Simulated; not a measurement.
## Ta: response to strain

The parent structure is Ta in the bcc (W type) structure (space group Im-3m, No. 229; a = 3.2541 Å; relaxed with 0.1 eV smearing).

Strains are applied to the cell and any free atomic positions relax.

Computed with LDA (PAW, no SOC).

Candidates:
(a) isotropic strain −0.50 %
(b) isotropic strain +3.00 %
(c) isotropic strain −1.00 %

Notes on the quantities. energy relative to the base: free energy F.

Q: Order them by energy relative to the base, highest first.

A: (b) isotropic strain +3.00 % (+87 meV/atom), (c) isotropic strain −1.00 % (+11 meV/atom), (a) isotropic strain −0.50 % (+2.7 meV/atom)

No phonon test of stability was made. The final runs are not spin-polarised.
